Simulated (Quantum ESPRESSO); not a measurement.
# Quantum ESPRESSO run on CoAs (Cmcm, 4 atoms in the cell): self-consistent single point

Method of the run: LDA (PZ), PSlibrary ultrasoft (LDA) pseudopotentials (plane waves; Quantum ESPRESSO 7.5).

Input as run:

```fortran
&CONTROL
    calculation = 'scf',
    prefix = 'coas',
    outdir = './tmp',
    pseudo_dir = './',
    verbosity = 'high',
    tprnfor = .true.,
    tstress = .true.,
/
&SYSTEM
    ibrav = 9,
    celldm(1) = 6.7218087376,
    celldm(2) = 1.727639478801,
    celldm(3) = 1.408141290988,
    nat = 4,
    ntyp = 2,
    ecutwfc = 55,
    ecutrho = 330,
    occupations = 'smearing',
    smearing = 'gauss',
    degauss = 0.0147,
/
&ELECTRONS
    conv_thr = 1.0d-9,
    mixing_beta = 0.3,
/
ATOMIC_SPECIES
Co    58.9332  Co.pz-n-rrkjus_psl.1.0.0.UPF
As    74.9216  As.pz-n-rrkjus_psl.1.0.0.UPF
ATOMIC_POSITIONS {crystal}
Co    0.0000000000    0.0000000000   -0.5000000000
Co    0.0000000000    0.0000000000    0.0000000000
As   -0.3338300000    0.6661700000   -0.2500000000
As   -0.6661700000    0.3338300000   -0.7500000000
K_POINTS {automatic}
8 8 5  0 0 0
```

Log, with long lists cut:

```
     file Co.pz-n-rrkjus_psl.1.0.0.UPF: wavefunction(s)  3D renormalized
     G-vector sticks info
     --------------------
     sticks:   dense  smooth     PW     G-vecs:    dense   smooth      PW
     Sum        1031     673    211                37421    20441    3607

     bravais-lattice index     =            9
     lattice parameter (alat)  =       6.7218  a.u.
     unit-cell volume          =     369.4263 (a.u.)^3
     number of atoms/cell      =            4
     number of atomic types    =            2
     number of electrons       =        28.00
     number of Kohn-Sham states=           18
     kinetic-energy cutoff     =      55.0000  Ry
     charge density cutoff     =     330.0000  Ry
     scf convergence threshold =      1.0E-09
     mixing beta               =       0.3000
     number of iterations used =            8  plain     mixing
     Exchange-correlation= LDA
                           (   1   1   0   0   0   0   0)

     crystal axes: (cart. coord. in units of alat)
               a(1) = (   0.500000   0.863820   0.000000 )
               a(2) = (  -0.500000   0.863820   0.000000 )
               a(3) = (   0.000000   0.000000   1.408141 )

     reciprocal axes: (cart. coord. in units 2 pi/alat)
               b(1) = (  1.000000  0.578824 -0.000000 )
               b(2) = ( -1.000000  0.578824  0.000000 )
               b(3) = (  0.000000 -0.000000  0.710156 )

     ./Co.pz-n-rrkjus_psl.1.0.0.UPF
     Pseudo is Ultrasoft + core correction, Zval =  9.0
     Using radial grid of 1193 points,  6 beta functions with:
     Q(r) pseudized with 0 coefficients

     ./As.pz-n-rrkjus_psl.1.0.0.UPF
     Pseudo is Ultrasoft + core correction, Zval =  5.0
     Using radial grid of 1209 points,  4 beta functions with:
     Q(r) pseudized with 0 coefficients

     atomic species   valence    mass     pseudopotential
     Co                9.00    58.93320     Co( 1.00)
     As                5.00    74.92160     As( 1.00)

      8 Sym. Ops., with inversion, found ( 4 have fractional translation)

     point group D_2h (mmm)
     there are  8 classes
   Cartesian axes

     site n.     atom                  positions (alat units)
         1        Co     tau(   1) = (   0.0000000   0.0000000  -0.7040706  )
         2        Co     tau(   2) = (   0.0000000   0.0000000   0.0000000  )
         3        As     tau(   3) = (  -0.5000000   0.2870819  -0.3520353  )
         4        As     tau(   4) = (  -0.5000000  -0.2870819  -1.0561060  )

   Crystallographic axes

     site n.     atom                  positions (cryst. coord.)
         1        Co     tau(   1) = (  0.0000000  0.0000000 -0.5000000  )
         2        Co     tau(   2) = (  0.0000000  0.0000000  0.0000000  )
         3        As     tau(   3) = ( -0.3338300  0.6661700 -0.2500000  )
         4        As     tau(   4) = ( -0.6661700  0.3338300 -0.7500000  )

     number of k points=    63  Gaussian smearing, width (Ry)=  0.0147
                       cart. coord. in units 2pi/alat
        k(    1) = (   0.0000000   0.0000000   0.0000000), wk =   0.0062500
        k(    2) = (   0.0000000   0.0000000   0.1420312), wk =   0.0125000
        k(    3) = (   0.0000000   0.0000000   0.2840624), wk =   0.0125000
   [... 60 lines left out ...]

     Dense  grid:    37421 G-vectors     FFT dimensions: (  40,  40,  60)

     Smooth grid:    20441 G-vectors     FFT dimensions: (  32,  32,  48)

     Initial potential from superposition of free atoms

     starting charge      27.9992, renormalised to      28.0000

     Self-consistent Calculation

     iteration #  1     ecut=    55.00 Ry     beta= 0.30
     Davidson diagonalization with overlap

---- Real-time Memory Report at c_bands before calling an iterative solver
           160 MiB given to the printing process from OS
            73 MiB allocation reported by mallinfo(arena+hblkhd)
------------------
     ethr =  1.00E-02,  avg # of iterations =  2.0

     total energy              =    -192.42088004 Ry
     estimated scf accuracy    <       1.29622934 Ry

     iteration #  2     ecut=    55.00 Ry     beta= 0.30
     Davidson diagonalization with overlap

---- Real-time Memory Report at c_bands before calling an iterative solver
           228 MiB given to the printing process from OS
           107 MiB allocation reported by mallinfo(arena+hblkhd)
------------------
     ethr =  4.63E-03,  avg # of iterations =  2.1

     total energy              =    -192.71887675 Ry
     estimated scf accuracy    <       2.08480480 Ry

     iteration #  3     ecut=    55.00 Ry     beta= 0.30
     Davidson diagonalization with overlap

---- Real-time Memory Report at c_bands before calling an iterative solver
           233 MiB given to the printing process from OS
           107 MiB allocation reported by mallinfo(arena+hblkhd)
------------------
     ethr =  4.63E-03,  avg # of iterations =  1.2

     total energy              =    -192.85944184 Ry
     estimated scf accuracy    <       0.06566241 Ry

   [... 8 blocks of this kind left out ...]

     iteration # 12     ecut=    55.00 Ry     beta= 0.30
     Davidson diagonalization with overlap

---- Real-time Memory Report at c_bands before calling an iterative solver
           238 MiB given to the printing process from OS
           112 MiB allocation reported by mallinfo(arena+hblkhd)
------------------
     ethr =  6.60E-11,  avg # of iterations =  4.0

     total energy              =    -192.89843186 Ry
     estimated scf accuracy    <       0.00000001 Ry

     iteration # 13     ecut=    55.00 Ry     beta= 0.30
     Davidson diagonalization with overlap

---- Real-time Memory Report at c_bands before calling an iterative solver
           238 MiB given to the printing process from OS
           112 MiB allocation reported by mallinfo(arena+hblkhd)
------------------
     ethr =  4.08E-11,  avg # of iterations =  1.3

     End of self-consistent calculation

          k = 0.0000 0.0000 0.0000 (  2561 PWs)   bands (ev):

    -2.8961   0.9729   4.6400   7.3861   7.3975   8.4475   9.3333   9.3418
     9.8438   9.8472  10.9103  10.9150  12.3111  12.3574  12.4662  14.5556
    15.3206  15.3296

     occupation numbers
     1.0000   1.0000   1.0000   1.0000   1.0000   1.0000   1.0000   1.0000
     1.0000   1.0000   1.0000   1.0000   0.0000   0.0000   0.0000   0.0000
     0.0000   0.0000

          k = 0.0000 0.0000 0.1420 (  2524 PWs)   bands (ev):

    -2.6787   0.2095   5.6553   7.5417   7.5532   8.5610   9.4418   9.4504
     9.4551   9.4622  10.5955  10.6047  12.0975  12.9601  12.9953  13.5409
    15.2138  15.2193

     occupation numbers
     1.0000   1.0000   1.0000   1.0000   1.0000   1.0000   1.0000   1.0000
     1.0000   1.0000   1.0000   1.0000   0.0001   0.0000   0.0000   0.0000
     0.0000   0.0000

   [... 61 blocks of this kind left out ...]

     the Fermi energy is    11.5483 ev

!    total energy              =    -192.89843186 Ry
     estimated scf accuracy    <          1.3E-10 Ry
     smearing contrib. (-TS)   =      -0.00379925 Ry
     internal energy E=F+TS    =    -192.89463261 Ry

     The total energy is F=E-TS. E is the sum of the following terms:
     one-electron contribution =     -18.18587629 Ry
     hartree contribution      =      39.83461422 Ry
     xc contribution           =     -87.59772354 Ry
     ewald contribution        =    -126.94564700 Ry

     convergence has been achieved in  13 iterations

     Forces acting on atoms (cartesian axes, Ry/au):

     atom    1 type  1   force =     0.00000000    0.00000000    0.00000000
     atom    2 type  1   force =     0.00000000    0.00000000   -0.00000000
     atom    3 type  2   force =    -0.00000000    0.00041805    0.00000000
     atom    4 type  2   force =    -0.00000000   -0.00041805   -0.00000000

     Total force =     0.000591     Total SCF correction =     0.000000

          total   stress  (Ry/bohr**3)                   (kbar)     P=      -91.27
  -0.00060532   0.00000000   0.00000000          -89.05        0.00        0.00
   0.00000000  -0.00059118   0.00000000            0.00      -86.97        0.00
   0.00000000   0.00000000  -0.00066477            0.00        0.00      -97.79

   JOB DONE.
```

The run converged in 13 iterations.

The starting cell comes from a database of computed structures (which also holds hypothetical and non-ambient phases and stackings), without a prior relaxation at this level. Its lattice was rescaled by a random factor within 2.5 % of one. Spin polarisation is off, so a magnetic state, if there is one, cannot be reached. With a pressure of about -9 GPa the cell is away from its equilibrium volume at this level.

Cost on one core of a shared machine: roughly 40 s.
